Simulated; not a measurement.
## A computed series for RbBr: response to strain

Take RbBr in the rock salt structure (space group Fm-3m, No. 225; a = 7.018 Å) as the base. Axes: x, y, z lie along the cube axes.

Strains are applied to the cell and any free atomic positions relax; under biaxial strain the out-of-plane vector relaxes too.

Computed with plane-wave PAW DFT at the PBE level (unnamed code 420 eV), no SOC.

Notes on the quantities. energy relative to the base: free energy F.

| biaxial strain, plane normal [001], relaxed out of plane (%) | energy relative to the base (meV/atom) |
|---|---|
| -3 | 8.4 |
| -2.5 | 5.7 |
| -2 | 3.5 |
| -1.5 | ? |
| -1 | 0.8 |
| -0.5 | 0.2 |
| 0 | 0.0 |

Q: Fit ΔE = Aε² + Bε³ (ε in %) to the rows shown and predict the withheld row.

A: Least squares on the printed values gives A = 0.766 and B = -0.056 meV/atom (largest residual 0.0 meV/atom); this predicts 1.9 meV/atom, and the run gives 2.0 meV/atom, in agreement.

No phonon test of stability was made.
